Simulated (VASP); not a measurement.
**ZrS2: energy against strain**

ZrS2 (1T layered, P-3m1, 22.156 Å³/atom and stress up to 0.15 GPa in the relaxed cell, c along z) under an equal strain ε along x and y, with z held. PBEsol in VASP (plane waves, PAW), 480 eV, 10×10×6 Γ-centred mesh, Gaussian smearing 0.05 eV; ions are relaxed, or left where forces stay under 0.02 eV/Å, within the symmetry of each cell.

Here s stands for strain and y for E less E0.

| strain (%) | E less E0 (meV/atom) |
|---|---|
| -1.50 | 4.97 |
| -0.50 | 0.51 |
| 0.00 | 0.00 |
| 0.50 | 0.58 |
| 1.00 | 2.22 |
| 1.50 | 4.89 |
| 3.00 | ? |

Question: Using a parabola, estimate the missing y at s = 3.00 from the other rows, showing the fit.

Answer: Least squares gives y = 0.005 - 0.0103·s + 2.1919·s². Residuals (row less fit): 0.018, -0.048, -0.005, 0.032, 0.033, -0.031; standard error 0.044 (degrees of freedom: 3). Twice the quadratic coefficient over the volume, 2 × 2.1919 meV × 10⁴ × 0.1602 / 22.156 Å³, is the elastic constants 2(C11 + C12) = 317 ± 3 GPa (± standard error of the fit, which holds the terms cut off). At the withheld row, y = 0.005 - 0.0103 × 3.0 + 2.1919 × 3.0² = 19.701 meV/atom. The calculation gives 18.76 meV/atom, 0.941 meV/atom below the prediction (5.0 % of the range of y in the table). The row lies outside the fitted rows, so this is an extrapolation. From the scatter of the fitted rows alone, a prediction at this place has a standard error of 0.169 meV/atom, so the miss is 5.6 times that.

A polynomial of degree 3 through the 11 other runs of the series gives 18.74 there, so most of the miss is curvature that the fit leaves out. For ZrS2: without a dispersion term in the relaxation, distances and binding between the weakly bound layers, chains or molecules are unreliable, and so is what depends on them. Rows are the converged runs of the series near zero and its far end, less any whose ions stayed unrelaxed beside relaxed ones; series whose fitted rows scatter by over a few per cent of the range, as at a crossing or softening among them, aren't shown in this form. Most that stay on the fit to the last digits aren't either.
